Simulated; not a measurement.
Base system: ZnInGaO4 (space group R3m, No. 160; a = 3.3560 Å, c = 26.1140 Å (hexagonal axes)), an ordered polar model with Ga and Zn on separate layers; in the real crystal they share one site at random.

Method: DFT with PBE, PAW potentials and a 420 eV plane-wave cutoff, no spin polarisation, no SOC, earlier PAW set.

Before the change:

```
Quantity                           Result
----------------------------  -----------
Gap between the host's bands      1.11 eV
Gap character                 direct at Γ
```

The change: 0.170 holes added to each cell, a density of 2.0×10^21 cm⁻³, with a uniform compensating background at fixed cell and a 300 K Fermi–Dirac width.

Q: Predict the new largest internal atomic displacement, gap between the host's bands, gap character and Fermi level from band edge.

A: The largest internal atomic displacement amounts to 0.032 Å; the gap between the host's bands grows by 0.20 eV, from 1.11 eV to 1.31 eV; the gap character remains direct at Γ; the Fermi level relative to the doped band's edge (positive inside the band; to 0.05 eV) comes out as +0.05 eV.

Carriers are added with a uniform compensating background; total energy and stress of such cells depend on the potential's zero and are not compared; many-body gap narrowing is missing at this level. No phonon test of stability was made.
